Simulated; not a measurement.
## A computed series for Li: element substitutions

Consider Li in the bcc (W type) structure (space group Im-3m, No. 229; a = 3.434 Å).

Each row replaces one element on all its sites; cell and atoms are relaxed.

Level of theory: PBEsol, no spin-orbit coupling.

Candidates:
(a) Li → Rb
(b) Li → Yb
(c) Li → Cs

Before the change:

- Lattice parameter a: 3.434 Å

Problem. Order them by lattice parameter a, lowest first.

Solution. (b) Li → Yb (3.989 Å), (a) Li → Rb (5.571 Å), (c) Li → Cs (5.999 Å)

The state of the 4f shell was not checked for lower solutions. No phonon test of stability was made. For Yb in this form, whether it has been made was not checked. Seeded moments were not kept for Li → Yb. All final runs are without spin polarisation. This is not the structure that Yb has at room temperature and ambient pressure.
